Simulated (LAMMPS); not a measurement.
Symmetric tilt boundaries about [001] in Ni (fcc) at 0 K, each the lowest of many starting structures.

Model: classical force field (static), pair style meam, file library.meam (library.meam-Ni), run in LAMMPS.

```json
[
 {"rotation (°)": "22.6", "energy": "1.80 J/m²", "Σ": "13", "excess volume": "0.51 Å", "plane": "(510)"},
 {"rotation (°)": "28.1", "energy": "1.43 J/m²", "Σ": "17", "excess volume": "0.39 Å", "plane": "(410)"},
 {"rotation (°)": "36.9", "energy": "1.50 J/m²", "Σ": "5", "excess volume": "0.52 Å", "plane": "(310)"},
 {"rotation (°)": "53.1", "energy": "1.25 J/m²", "Σ": "5", "excess volume": "0.42 Å", "plane": "(210)"}
]
```

Caution: the potential MEAM library.meam-Ni is a first-neighbour MEAM set with a 4 Å cutoff, used here without a parameter file and away from the static properties it was fitted to.

Caution (rows 22.6; 28.1; 36.9): the lowest energy was reached by under three starts, so a lower structure may have been missed.
